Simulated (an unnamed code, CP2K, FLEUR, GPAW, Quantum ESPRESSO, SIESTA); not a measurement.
Code comparison for HfS₃ (P2_1/m, 8 atoms in the cell)

Self-consistent single point, at a second geometry (lattice scaled by 0.98). First geometry:

```
CELL_PARAMETERS angstrom
      5.11399     0.00000     0.00000
      0.00000     3.58484     0.00000
     -1.20118     0.00000     9.05401
ATOMIC_POSITIONS crystal
  Hf 0.28558 0.75000 0.65136
  Hf 0.71442 0.25000 0.34864
  S  0.87573 0.75000 0.17818
  S  0.12427 0.25000 0.82182
  S  0.23770 0.25000 0.44810
  S  0.76230 0.75000 0.55190
  S  0.52716 0.25000 0.82195
  S  0.47284 0.75000 0.17805
```

Shared settings, as the unnamed code writes them: kpoints.mp_grid.grid = 4 5 2; scf.occupations.method = fixed. Potentials and cutoffs stand in the table.

```json
[
 {"code": "FLEUR", "model": "LDA (Vosko-Wilk-Nusair), all-electron FLAPW (FLEUR), scalar-relativistic valence", "ΔF from the first geometry (meV/atom)": "3.1", "pressure (GPa)": "–", "largest force (eV/Å)": "–", "gap on the mesh (eV)": "0.774", "cutoff": "Kmax 4.4 1/bohr"},
 {"code": "GPAW", "model": "LDA (Perdew-Wang 92), GPAW PAW datasets LDA (gpaw-data 1.0.1)", "ΔF from the first geometry (meV/atom)": "3.0", "pressure (GPa)": "3.82", "largest force (eV/Å)": "1.331", "gap on the mesh (eV)": "0.783", "cutoff": "550 eV"},
 {"code": "Quantum ESPRESSO", "model": "LDA (PW92), PseudoDojo standard norm-conserving (LDA) pseudopotentials", "ΔF from the first geometry (meV/atom)": "-3.2", "pressure (GPa)": "2.99", "largest force (eV/Å)": "1.193", "gap on the mesh (eV)": "0.796", "cutoff": "60 Ry"},
 {"code": "SIESTA", "model": "LDA PW92, numerical atomic orbitals TZP, PseudoDojo LDA standard norm-conserving potentials (rewritten from UPF to PSML)", "ΔF from the first geometry (meV/atom)": "-5.2", "pressure (GPa)": "2.87", "largest force (eV/Å)": "1.824", "gap on the mesh (eV)": "0.706", "cutoff": "grid 400 Ry"},
 {"code": "CP2K", "model": "LDA (Pade form), GPW, DZVP-MOLOPT-SR-GTH basis, GTH-PADE potentials (GTH_POTENTIALS)", "ΔF from the first geometry (meV/atom)": "-26.1", "pressure (GPa)": "-0.11", "largest force (eV/Å)": "1.054", "gap on the mesh (eV)": "0.880", "cutoff": "grid 500 Ry"},
 {"code": "unnamed code", "model": "LDA (PW92), default PAW files made with PBE", "ΔF from the first geometry (meV/atom)": "2.1", "pressure (GPa)": "3.71", "largest force (eV/Å)": "1.277", "gap on the mesh (eV)": "0.771", "cutoff": "default"}
]
```

Size of the force on each atom (eV/Å): Sizes of forces hide their directions.

| code | Hf1 | Hf2 | S3 | S4 | S5 | S6 | S7 | S8 |
|---|---|---|---|---|---|---|---|---|
| GPAW | 0.113 | 0.113 | 1.329 | 1.329 | 0.494 | 0.494 | 1.331 | 1.331 |
| Quantum ESPRESSO | 0.088 | 0.088 | 1.191 | 1.191 | 0.435 | 0.435 | 1.193 | 1.193 |
| SIESTA | 0.184 | 0.184 | 1.824 | 1.824 | 0.468 | 0.468 | 1.811 | 1.811 |
| CP2K | 0.223 | 0.223 | 1.049 | 1.049 | 0.395 | 0.395 | 1.054 | 1.054 |
| unnamed code | 0.097 | 0.097 | 1.274 | 1.274 | 0.482 | 0.482 | 1.277 | 1.277 |

A dash marks a value that a program does not give, or that is left out as unsure.

Gaps are read on the mesh.

On the unnamed code's run: spin-orbit coupling is off.

The spread over the programs that give each value: ΔF from the first geometry within 29.2 meV/atom; pressure within 3.93 GPa; largest force within 0.770 eV/Å; gap on the mesh within 0.174 eV.

SIESTA and CP2K use small atom-centred bases, whose incompleteness enters pressures, forces and empty levels differently from a plane-wave cutoff. FLEUR treats all electrons, but the usual bases taken here (sphere radii, linearisation, local orbitals, empty states) were not tested for convergence, so the values are no reference for the others. The unnamed code's pressure is given at a fixed set of plane waves, as the other plane-wave codes print theirs. In the pressure, CP2K (by 3.82) lies more than 1 GPa from the median of the plane-wave programs. In the force vectors, Quantum ESPRESSO (by 0.093), SIESTA (by 0.553) and CP2K (by 0.276) lie more than 0.08 eV/Å from the median of the plane-wave programs.

The starting cell comes from a database of computed structures (which also holds hypothetical and non-ambient phases and stackings), without a prior relaxation at this level. Its lattice was rescaled by a random factor within 2.5 % of one. For this run, on top of that: lattice scaled by 0.98.

Left out of this page: ABINIT (with a known weakness of the program).

Keys are those of the unnamed code.
